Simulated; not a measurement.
We look at the energy of the reaction between neutral defects in BP (zinc blende, F-43m). Reaction: cell B + B (R-3m) → cell A. Negative: the products are lower in energy.

Cell A: a supercell of 64 sites of BP (zinc blende, F-43m) with Be off the lattice sites (4 P at 2.08 Å and 6 B at 2.28 Å); spin state with PBE: run without spin, k-point mesh 3×3×3.
```
CELL_PARAMETERS angstrom
      9.09634     0.00000     0.00000
      0.00000     9.09634     0.00000
      0.00000     0.00000     9.09634
ATOMIC_POSITIONS crystal
  B  0.00022 0.00030 0.00001
  B  0.00022 0.24986 0.24958
  B  0.24492 0.00516 0.24472
  B  0.24978 0.24987 0.00001
  P  0.12390 0.12618 0.37524
  P  0.12520 0.37486 0.12500
  P  0.37544 0.12618 0.12369
  P  0.37454 0.37467 0.37434
  B  0.00021 0.99967 0.50001
  B  0.00021 0.24987 0.75044
  B  0.25005 0.00003 0.75016
  B  0.25042 0.24987 0.50001
  P  0.12520 0.12488 0.87502
  P  0.12389 0.37355 0.62478
  P  0.37455 0.12507 0.62567
  P  0.37545 0.37355 0.87633
  B  0.00021 0.49944 0.00001
  B  0.00020 0.74986 0.25021
  B  0.25005 0.49971 0.24984
  B  0.25042 0.74987 0.00001
  P  0.12501 0.62420 0.37434
  P  0.12390 0.87463 0.12370
  P  0.37455 0.62421 0.12480
  P  0.36851 0.88157 0.36829
  B  0.00021 0.50008 0.50001
  B  0.00021 0.74987 0.74979
  B  0.24490 0.49456 0.75533
  B  0.24902 0.74987 0.50000
  P  0.12389 0.62510 0.87633
  P  0.12501 0.87553 0.62567
  P  0.36843 0.61812 0.63174
  P  0.37454 0.87554 0.87520
  B  0.50021 0.99966 0.00000
  B  0.50021 0.24987 0.25021
  B  0.75037 0.00003 0.24984
  B  0.75065 0.24987 0.00001
  P  0.62587 0.12507 0.37434
  P  0.62498 0.37355 0.12369
  P  0.87522 0.12488 0.12500
  P  0.87653 0.37355 0.37524
  B  0.50021 0.00106 0.50001
  B  0.50021 0.24987 0.74979
  B  0.75553 0.00519 0.75532
  B  0.75000 0.24988 0.50000
  P  0.62498 0.12619 0.87633
  P  0.62587 0.37468 0.62566
  P  0.87653 0.12619 0.62477
  P  0.87522 0.37486 0.87501
  B  0.50021 0.50008 0.00000
  B  0.50022 0.74987 0.24881
  B  0.75552 0.49456 0.24470
  B  0.75000 0.74987 0.00000
  P  0.63194 0.61815 0.36825
  P  0.62588 0.87554 0.12480
  P  0.87652 0.62510 0.12368
  P  0.87541 0.87554 0.37434
  B  0.50020 0.49869 0.50000
  B  0.50020 0.74987 0.75118
  B  0.75037 0.49971 0.75016
  B  0.75139 0.74988 0.50000
  P  0.62587 0.62421 0.87519
  P  0.63196 0.88165 0.63176
  P  0.87540 0.62421 0.62566
  P  0.87654 0.87463 0.87633
  Be 0.50028 0.74982 0.50015
```

Cell B: a supercell of 64 sites of BP (zinc blende, F-43m) with Be on a B site (4 P at 2.04 Å); an odd number of electrons; spin state with PBE: no moments, k-point mesh 3×3×3.
```
CELL_PARAMETERS angstrom
      9.09634     0.00000     0.00000
      0.00000     9.09634     0.00000
      0.00000     0.00000     9.09634
ATOMIC_POSITIONS crystal
  B  0.99994 0.99993 0.00011
  B  0.99989 0.25012 0.25030
  B  0.25012 0.99990 0.25029
  B  0.25011 0.25012 0.00007
  P  0.12404 0.12403 0.37537
  P  0.12403 0.37520 0.12421
  P  0.37519 0.12404 0.12421
  P  0.37018 0.37017 0.37035
  B  0.99994 0.99994 0.50010
  B  0.99999 0.25011 0.74994
  B  0.25010 0.99999 0.74994
  B  0.24837 0.24837 0.49914
  P  0.12511 0.12512 0.87495
  P  0.12531 0.37513 0.62493
  P  0.37513 0.12530 0.62493
  P  0.37513 0.37514 0.87476
  B  0.99994 0.49993 0.00011
  B  0.99998 0.74977 0.25028
  B  0.24837 0.49896 0.24855
  B  0.25011 0.74978 0.00016
  P  0.12530 0.62475 0.37530
  P  0.12512 0.87478 0.12529
  P  0.37512 0.62475 0.12547
  P  0.37513 0.87457 0.37531
  B  0.99995 0.49994 0.50012
  B  0.99989 0.74976 0.74993
  B  0.24837 0.50092 0.75168
  B  0.24837 0.75150 0.50109
  P  0.12403 0.62469 0.87602
  P  0.12403 0.87585 0.62486
  P  0.37017 0.62972 0.62989
  P  0.37519 0.87586 0.87602
  B  0.49993 0.99994 0.00012
  B  0.49897 0.24837 0.24855
  B  0.74977 0.99999 0.25028
  B  0.74977 0.25010 0.00016
  P  0.62476 0.12531 0.37531
  P  0.62476 0.37513 0.12548
  P  0.87478 0.12512 0.12529
  P  0.87458 0.37514 0.37531
  B  0.49994 0.99994 0.50011
  B  0.50091 0.24838 0.75168
  B  0.74977 0.99989 0.74994
  B  0.75152 0.24838 0.50109
  P  0.62468 0.12403 0.87602
  P  0.62971 0.37017 0.62988
  P  0.87585 0.12403 0.62486
  P  0.87585 0.37518 0.87602
  B  0.49994 0.49994 0.00012
  B  0.50091 0.75150 0.24855
  B  0.75151 0.50092 0.24854
  B  0.74977 0.74976 0.00007
  P  0.62971 0.62971 0.37035
  P  0.62469 0.87584 0.12421
  P  0.87585 0.62469 0.12421
  P  0.87585 0.87585 0.37537
  Be 0.49993 0.49994 0.50012
  B  0.49897 0.75151 0.75169
  B  0.75151 0.49896 0.75168
  B  0.75151 0.75151 0.49913
  P  0.62475 0.62475 0.87475
  P  0.62475 0.87458 0.62492
  P  0.87457 0.62475 0.62492
  P  0.87477 0.87476 0.87494
```

Reference: B (R-3m), 12 atoms in the cell, k-point mesh 8×8×8 on the run's own vectors. Conventional cell: a = b = 4.899 Å, c = 12.546 Å, α = β = 90.00°, γ = 120.00°.

Computed with an electronic-structure code (plane waves, PAW), the program's default PAW set, cutoff 500 eV. The structures are at rest with PBE, within the held lattices; other levels are single points on them. Neutral cells; Fermi-Dirac smearing of at most 0.05 eV in the solids, energies taken to zero width. The lattices are those relaxed with PBE, so at other levels the solids can be strained. Larger cells are relaxed from a start prepared with the learned potential CHGNet, on a coarser mesh till forces fall under 0.03 eV/Å, which some starts already meet. A dispersion term (D3(BJ), or D4 for r2SCAN) was computed beside these levels and is taken off wherever the name lacks it. The PAW files were made for PBE and serve at the other functionals too. Space groups of crystals are read within 0.01 Å. Nuclei at rest; no vibrational terms. Cells are local rest points, mostly with their start's symmetry. No correction for cell size. Cell A has symmetry P-43m within 0.02 Å and got no random move, so less symmetric positions, which may lie lower, weren't tried.

Task: Estimate the value that r2SCAN returns for this input.

Result: 4.23 eV, for cell B + B (R-3m) → cell A.

The program is a quantum-chemistry and plane-wave code.
